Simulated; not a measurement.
Related cells compared by their band gap.

Cell A: C (type-I clathrate framework with empty cages, not diamond, Pm-3n), 46 atoms in the cell; this is a structure built by hand that this text hasn't matched to a measured one, k-point mesh 5×5×5 on the run's own vectors.
```
CELL_PARAMETERS angstrom
      6.69730     0.00000     0.00000
      0.00000     6.69730     0.00000
      0.00000     0.00000     6.69730
ATOMIC_POSITIONS crystal
  C  0.25000 0.00000 0.50000
  C  0.75000 0.00000 0.50000
  C  0.50000 0.25000 0.00000
  C  0.50000 0.75000 0.00000
  C  0.00000 0.50000 0.25000
  C  0.00000 0.50000 0.75000
  C  0.18449 0.18449 0.18449
  C  0.81551 0.81551 0.18449
  C  0.81551 0.18449 0.81551
  C  0.18449 0.81551 0.81551
  C  0.68449 0.68449 0.31551
  C  0.31551 0.31551 0.31551
  C  0.68449 0.31551 0.68449
  C  0.31551 0.68449 0.68449
  C  0.81551 0.81551 0.81551
  C  0.18449 0.18449 0.81551
  C  0.18449 0.81551 0.18449
  C  0.81551 0.18449 0.18449
  C  0.31551 0.31551 0.68449
  C  0.68449 0.68449 0.68449
  C  0.31551 0.68449 0.31551
  C  0.68449 0.31551 0.31551
  C  0.00000 0.30557 0.11877
  C  0.00000 0.69443 0.11877
  C  0.00000 0.30557 0.88123
  C  0.00000 0.69443 0.88123
  C  0.11877 0.00000 0.30557
  C  0.11877 0.00000 0.69443
  C  0.88123 0.00000 0.30557
  C  0.88123 0.00000 0.69443
  C  0.30557 0.11877 0.00000
  C  0.69443 0.11877 0.00000
  C  0.30557 0.88123 0.00000
  C  0.69443 0.88123 0.00000
  C  0.80557 0.50000 0.38123
  C  0.19443 0.50000 0.38123
  C  0.80557 0.50000 0.61877
  C  0.19443 0.50000 0.61877
  C  0.50000 0.61877 0.19443
  C  0.50000 0.61877 0.80557
  C  0.50000 0.38123 0.19443
  C  0.50000 0.38123 0.80557
  C  0.61877 0.80557 0.50000
  C  0.61877 0.19443 0.50000
  C  0.38123 0.80557 0.50000
  C  0.38123 0.19443 0.50000
```

Cell B: C (type-II clathrate framework with empty cages, not diamond, Fd-3m), 34 atoms in the cell; this is a structure built by hand that this text hasn't matched to a measured one, k-point mesh 6×6×6 on the run's own vectors.
```yaml
crystal:
  lattice:
    - [0.00000, 4.81967, 4.81967]
    - [4.81967, 0.00000, 4.81967]
    - [4.81967, 4.81967, 0.00000]
  atoms:
    - { symbol: C, position: [0.50000, 0.50000, 0.50000] }
    - { symbol: C, position: [0.75000, 0.75000, 0.75000] }
    - { symbol: C, position: [0.40854, 0.40854, 0.77439] }
    - { symbol: C, position: [0.84146, 0.84146, 0.47561] }
    - { symbol: C, position: [0.40854, 0.40854, 0.40854] }
    - { symbol: C, position: [0.84146, 0.47561, 0.84146] }
    - { symbol: C, position: [0.77439, 0.40854, 0.40854] }
    - { symbol: C, position: [0.84146, 0.84146, 0.84146] }
    - { symbol: C, position: [0.40854, 0.77439, 0.40854] }
    - { symbol: C, position: [0.47561, 0.84146, 0.84146] }
    - { symbol: C, position: [0.62892, 0.86126, 0.25491] }
    - { symbol: C, position: [0.25491, 0.62892, 0.25491] }
    - { symbol: C, position: [0.86126, 0.25491, 0.25491] }
    - { symbol: C, position: [0.38874, 0.62108, 0.99509] }
    - { symbol: C, position: [0.62108, 0.99509, 0.99509] }
    - { symbol: C, position: [0.99509, 0.38874, 0.99509] }
    - { symbol: C, position: [0.25491, 0.25491, 0.86126] }
    - { symbol: C, position: [0.86126, 0.25491, 0.62892] }
    - { symbol: C, position: [0.62892, 0.25491, 0.25491] }
    - { symbol: C, position: [0.62108, 0.38874, 0.99509] }
    - { symbol: C, position: [0.99509, 0.62108, 0.38874] }
    - { symbol: C, position: [0.38874, 0.99509, 0.62108] }
    - { symbol: C, position: [0.86126, 0.62892, 0.25491] }
    - { symbol: C, position: [0.62892, 0.25491, 0.86126] }
    - { symbol: C, position: [0.25491, 0.86126, 0.62892] }
    - { symbol: C, position: [0.99509, 0.99509, 0.38874] }
    - { symbol: C, position: [0.99509, 0.38874, 0.62108] }
    - { symbol: C, position: [0.99509, 0.62108, 0.99509] }
    - { symbol: C, position: [0.25491, 0.25491, 0.62892] }
    - { symbol: C, position: [0.25491, 0.86126, 0.25491] }
    - { symbol: C, position: [0.25491, 0.62892, 0.86126] }
    - { symbol: C, position: [0.99509, 0.99509, 0.62108] }
    - { symbol: C, position: [0.38874, 0.99509, 0.99509] }
    - { symbol: C, position: [0.62108, 0.99509, 0.38874] }
```

Computed with an electronic-structure code (plane waves, PAW), its PAW set soft_1, cutoff 420 eV, 500 eV for r2SCAN. The structures are at rest with PBE; other levels are single points on them. HSE06 runs on coarser k-point meshes, which give the PBE gaps of the finer ones within 0.03 eV. Neutral cells; Fermi-Dirac smearing of at most 0.05 eV in the solids, energies taken to zero width. The lattices are those relaxed with PBE, so at other levels the solids can be strained, which adds to the spread. Larger cells are relaxed from a start prepared with the learned potential CHGNet, on a coarser mesh till forces fall under 0.03 eV/Å, which some starts already meet. The structures are the rest points that the relaxations reached, not proven lowest. A dispersion term ran beside these levels; it doesn't touch the electrons. Gaps are highest filled to lowest empty Kohn-Sham level on the run's k-point mesh, states of defects and surfaces included; edges off the mesh make the true gap smaller, and under 0.08 eV counts as none; a gap is called direct where the least direct separation is within 0.02 eV of it.

### Question
Give the band gap (eV) at the level PBE, cell by cell.

### Answer
```json
[
 {"system": "A", "PBE": "3.91"},
 {"system": "B", "PBE": "3.76"}
]
```

With PBE the value of A exceeds that of B by 0.15 eV.

### Question
How do the other levels compare?

### Answer
```json
[
 {"system": "A", "r2SCAN": "4.12", "HSE06": "5.13"},
 {"system": "B", "r2SCAN": "3.97", "HSE06": "4.99"}
]
```

With r2SCAN the value of A exceeds that of B by 0.15 eV. With HSE06 the value of A exceeds that of B by 0.14 eV.

The program is an electronic-structure code.
